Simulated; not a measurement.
The parent structure is GaN in the zinc blende structure (space group F-43m, No. 216).

```
CELL_PARAMETERS angstrom
      0.00000     2.27440     2.27440
      2.27440     0.00000     2.27440
      2.27440     2.27440     0.00000
ATOMIC_POSITIONS crystal
  N  0.75000 0.75000 0.75000
  Ga 0.00000 0.00000 0.00000
```

Cartesian axes are those of the cell as printed.

Computed with plane-wave PAW DFT at the PBE level (unnamed code 420 eV), no SOC, earlier PAW set.

Before the change:

```
Quantity                        Result
-----------------------------  -------
Smallest direct gap            1.54 eV
Band gap                       1.54 eV
Shortest interatomic distance  1.970 Å
```

One thing is altered: a free-standing slab of 4 layers (8 atoms, 2 a layer) is cut normal to [110], with 15 Å of vacuum and the in-plane cell held at bulk.

Predict the new smallest direct gap.

The smallest direct gap grows by 0.17 eV (1.54 eV → 1.71 eV).

Predict the new band gap.

The band gap falls by 0.02 eV, from 1.54 eV to 1.52 eV.

Estimate the effect on the shortest interatomic distance.

The shortest interatomic distance shrinks by 0.1053 Å, from 1.970 Å to 1.864 Å.

What happens to the gap character?

The gap character comes out as indirect, Γ–Z (60 % along) → Γ.

Estimate the effect on the change of the spacing d23 from its bulk value of 1.608 Å.

The change of the spacing d23 from its bulk value of 1.608 Å is +5.1 %.

Whether these cells are dynamically stable was not tested. This is not the structure that GaN has at room temperature and ambient pressure. k-point labels follow each cell's own Brillouin zone.
